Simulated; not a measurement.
Worked example: self-consistent single point of MnCuO2 (Cm, 4 atoms in the cell) in the unnamed code.

Method: LDA (PW92)+U, default PAW files made with PBE (plane waves; the unnamed code).

```
CELL_PARAMETERS angstrom
      2.77368    -1.43915     0.00000
      2.77368     1.43915     0.00000
     -1.41114     0.00000     5.67229
ATOMIC_POSITIONS crystal
  Mn 0.00224 0.00224 0.00881
  Cu 0.50000 0.50000 0.50000
  O  0.59504 0.59504 0.82003
  O  0.40496 0.40496 0.17997
```
Moments meant for the start (each program seeds them in its own way; μB, in the order of the atoms Mn Cu O O): 4.0 0.0 0.0 0.0.

Reference input (self-consistent single point, DFT, LDA (PW92)+U, plane waves, default PAW files made with PBE): basis.ecutwfc = 420 eV; kpoints.mp_grid.grid = 8 8 4; hamiltonian.xc = lda; hamiltonian.pseudopotentials = {kind: paw} (the program's default PAW files); hamiltonian.hubbard.sites = [{species: Mn, l: d, u_eff: 3.9}] eV; hamiltonian.hubbard.projectors = ortho-atomic; magnetization.spin_polarized = true; scf.occupations.method = gaussian; scf.occupations.width = 0.1 eV. This run's input differs from it in these lines:

```diff
@@ -26,2 +26,3 @@
   occupations: { method: gaussian, width: 0.1 }
+  convergence: { dr2_threshold: 1.0e-01 eV }
 output:
```

Output, abridged:

```
SCF iter   1: F=—  HF=-11506.073463 eV  |F-HF|=—  |Δ(HF+E_count)|=         —  Δρ=1.11e-1 (↑1.11e-1 ↓7.61e-2)  dr2=1.50e1  dr2_m=2.82e-1  M=4.019 μB ∫|m|=4.341 μB  β_m=1.00  ethr=3.10e-3  ⟨swp⟩=4.8  Hψ=15780  notcnv=0
all-band conjugate gradients solve this SCF's bands
preconditioner: auto → Kerker (q_TF=auto, 2.735 Å⁻¹)
spin=Collinear: Kerker preconditioning applied to the charge; magnetization (m = ρ↑ − ρ↓) channel mixes plain (no charge-response kernel on spin).
   [... lines left out ...]
spin-set hold released at iteration 4 (site moments contracting)
SCF iter   5: F=—  HF=-11505.028672 eV  |F-HF|=—  |Δ(HF+E_count)|=   6.83e-2  Δρ=1.10e-2 (↑1.10e-2 ↓7.72e-3)  dr2=6.12e-2  dr2_m=5.00e-3  M=4.000 μB ∫|m|=4.324 μB  β_m=0.65  ethr=2.17e-4  ⟨swp⟩=6.1  Hψ=29821  notcnv=0
SCF iter   6: F=-11505.101045 eV  HF=-11505.124211 eV  |F-HF|=2.32e-2  |Δ(HF+E_count)|=   9.55e-2  Δρ=5.03e-3 (↑5.03e-3 ↓4.93e-3)  dr2=2.09e-2  dr2_m=1.48e-3  M=4.000 μB ∫|m|=4.262 μB  ethr=1.33e-4  ⟨swp⟩=7.9  Hψ=30642  notcnv=0
SCF 1 converged in 6 iterations: F = -11505.101045 eV  dr2 = 2.09e-2
WARN: F and its Harris–Foulkes estimate disagree by 2.46e-2 eV at the final density (on a DFT+U run the figure also counts the on-site term, by absolute value) …
this state was not tested for a lower state beside it, because too few of the mixer's solves of this state at the end of the SCF gave a reading for the test …
Magnetization: 4.0000 μB (25.0000 up, 21.0000 down)
Absolute magnetization: 4.2706 μB (∫|ρ↑−ρ↓|, with the PAW one-centre terms)
Spin contamination: 0.1229 ħ² per cell (⟨S²⟩ above its minimum at these occupations)
   [... lines left out ...]
Free energy (F): -11505.101045 eV
Fermi energy:    11.045563 eV
   [... lines left out ...]
--- Stress (GPa, compression-positive) ---
       -1.046235       0.000000      -0.837876
        0.000000       0.776076      -0.000000
       -0.838248      -0.000000      -6.853607
  P = ⅓ Tr σ = -2.3746 GPa (-23.746 kbar)
  The stress holds the Pulay correction. Without it, at fixed plane waves, as pw.x and ABINIT print it: P = -3.1323 GPa
Occupation matrices written to occupation_matrices
```

The run met its threshold in 6 iterations, but at 0.1 eV that threshold is far too loose for a converged result. The reference input, at the default of 1e-7 eV, takes 18 iterations and ends at -11505.121 eV. Its off-diagonal stress is -0.57 GPa, where this run prints -0.84 GPa.

The starting cell comes from a database of computed structures (which also holds hypothetical and non-ambient phases and stackings), without a prior relaxation at this level. Its lattice was rescaled by up to half a per cent. One atom was moved a little off its site on purpose. With one magnetic atom in the cell only a parallel order is possible. With U or open f shells several self-consistent states can exist. Forces in this geometry exceed 1 eV/Å. The unnamed code's pressure includes its estimate of the finite-basis (Pulay) stress. Without the estimate this run gives -3.13 GPa.

These are the values that this program gave, and no reference: magnets with a U can end in a higher state.

Keys are those of the unnamed code.
